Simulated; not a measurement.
## Habitual settings against a tight run: TePb (Fm-3m, 2 atoms in the cell)

Self-consistent single point.

```xyz
2
Lattice="0.0000 3.3072 3.3072 3.3072 0.0000 3.3072 3.3072 3.3072 0.0000" Properties=species:S:1:pos:R:3 pbc="T T T"
Te     0.0000     0.0000     0.0000
Pb     3.3072     3.3072     3.3072
```

Method of the run: LDA (PW92), PAW files made with PBE (plane waves).

Base settings: basis.ecutwfc = 420 eV; kpoints.mp_grid.grid = 7 7 7; hamiltonian.xc = lda; hamiltonian.pseudopotentials = {kind: paw} (an earlier, softer set of the program's PAW files); scf.occupations.method = fixed.

Tight run (finer mesh or higher cutoff; not a proven limit): basis.ecutwfc: 420 eV → 590 eV; kpoints.mp_grid.grid: 7 7 7 → 10 10 10; scf.convergence.dr2_threshold: default (1e-07 eV) → 1e-09 eV. It gave top of the valence band (on the code's own zero) 7.33 eV; gap on the k-point mesh 0.78 eV; pressure -4.12 GPa.

Quick runs, as changes from the base:
- A: the base itself
- B: basis.ecutwfc: 420 eV → 295 eV; kpoints.mp_grid.grid: 7 7 7 → 8 8 8; hamiltonian.xc: lda → pbesol [PBEsol]
- C: basis.ecutwfc: 420 eV → 210 eV; kpoints.mp_grid.grid: 7 7 7 → 8 8 8; hamiltonian.xc: lda → pbesol; scf.convergence.dr2_threshold: default (1e-07 eV) → 0.0001 eV [PBEsol]
- D: kpoints.mp_grid.grid: 7 7 7 → 4 4 4
- E: basis.ecutwfc: 420 eV → 250 eV; kpoints.mp_grid.grid: 7 7 7 → 3 3 3; scf.occupations.method: fixed → gaussian; scf.occupations.width: default → 0.272 eV
- F: basis.ecutwfc: 420 eV → 335 eV; kpoints.mp_grid.grid: 7 7 7 → 2 2 2; hamiltonian.xc: lda → pbesol; scf.convergence.dr2_threshold: default (1e-07 eV) → 0.0001 eV [PBEsol]
- G: kpoints.mp_grid.grid: 7 7 7 → 4 4 4; hamiltonian.xc: lda → b3lyp [B3LYP]
- H: kpoints.mp_grid.grid: 7 7 7 → 3 3 3; hamiltonian.xc: lda → hse06 [HSE06]

Dashes: gap of A, E, H, left out as unsure on this mesh or at this smearing; energy of B, C, F, G, H, another energy zero; count of G, H, another kind of functional, whose work the count does not hold.

Gaps are read on each run's own mesh, which may miss the band edges.

† marks runs with another functional, U, potentials or spin treatment: their distance from the tight run is not a convergence error alone.

The count of work is k-points × plane waves × bands × iterations; it is no time. 

Pressures in the table are the program's without its Pulay estimate, at a fixed set of plane waves; the tight run's value above holds the estimate.

The starting cell comes from a database of computed structures (which also holds hypothetical and non-ambient phases and stackings), without a prior relaxation at this level. Its lattice was rescaled by a random factor within 2.5 % of one. Spin-orbit coupling is off. In the base run, with a pressure of about -4 GPa the cell is away from its equilibrium volume at this level. A gap is left out here, as mesh or smearing make it unsure.

| run | energy less tight (meV/atom) | pressure less tight (GPa) | gap on the mesh less tight (eV) | count of work / tight |
|---|---|---|---|---|
| A | 0.7 | -0.04 | – | 0.22 |
| B† | – | -1.92 | 0.026 | 0.20 |
| C† | – | -97.98 | 0.094 | 0.10 |
| D | 5.0 | -0.04 | -0.001 | 0.088 |
| E | 608.6 | -22.63 | – | 0.020 |
| F† | – | 6.82 | -0.158 | 0.019 |
| G† | – | 4.96 | 0.969 | – |
| H† | – | 2.32 | – | – |

Among the runs at the tight run's level, the energy misses run from 0.7 to 608.6 meV/atom.

Keys are those of the program.
